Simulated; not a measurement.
Start of a relaxation of (InP)6/(InAs)6 wurtzite (0001) superlattice on InP (InP and InAs held in this type, which need not be the stable form):

```xyz
24
Lattice="4.2070 0.0000 0.0000 -2.1035 3.6434 0.0000 0.0000 0.0000 42.7764" Properties=species:S:1:pos:R:3 pbc="T T T"
In     0.0000     2.4289     0.0000
P      0.0000     2.4289     2.5952
In     2.1035     1.2144     3.4511
P      2.1035     1.2144     6.0464
In     0.0000     2.4289     6.9022
P      0.0000     2.4289     9.4975
In     2.1035     1.2144    10.3534
P      2.1035     1.2144    12.9486
In     0.0000     2.4289    13.8045
P      0.0000     2.4289    16.3997
In     2.1035     1.2144    17.2556
P      2.1035     1.2144    19.8508
In     0.0000     2.4289    20.7067
As     0.0000     2.4289    23.4728
In     2.1035     1.2144    24.3850
As     2.1035     1.2144    27.1511
In     0.0000     2.4289    28.0633
As     0.0000     2.4289    30.8294
In     2.1035     1.2144    31.7416
As     2.1035     1.2144    34.5076
In     0.0000     2.4289    35.4199
As     0.0000     2.4289    38.1859
In     2.1035     1.2144    39.0981
As     2.1035     1.2144    41.8642
```

All values below come from PBE (plane waves to 420 eV, PAW). Scalar-relativistic, without spin–orbit coupling. Its k-point mesh 9×9×1, Fermi–Dirac width 0.01 eV.

Held fixed: cell quantities a, b, angles; free forces relaxed under 0.02 eV/Å.

**Question.** What does it relax into, and how much energy is released?

**Answer.** The energy falls by 0.167 eV, and the end has space group P3m1, which the start had and the run cannot lower.

```xyz
24
Lattice="4.2070 0.0000 0.0000 -2.1035 3.6434 0.0000 0.0000 0.0000 42.6623" Properties=species:S:1:pos:R:3 pbc="T T T"
In     0.0000     2.4289    -0.0068
P      0.0000     2.4289     2.5752
In     2.1035     1.2145     3.4421
P      2.1035     1.2145     6.0288
In     0.0000     2.4289     6.8944
P      0.0000     2.4289     9.4813
In     2.1035     1.2145    10.3463
P      2.1035     1.2145    12.9338
In     0.0000     2.4289    13.7985
P      0.0000     2.4289    16.3867
In     2.1035     1.2145    17.2508
P      2.1035     1.2145    19.8403
In     0.0000     2.4289    20.7023
As     0.0000     2.4289    23.3783
In     2.1035     1.2145    24.3629
As     2.1035     1.2145    27.0346
In     0.0000     2.4289    28.0212
As     0.0000     2.4289    30.6926
In     2.1035     1.2145    31.6809
As     2.1035     1.2145    34.3514
In     0.0000     2.4289    35.3406
As     0.0000     2.4289    38.0101
In     2.1035     1.2145    38.9988
As     2.1035     1.2145    41.6657
```
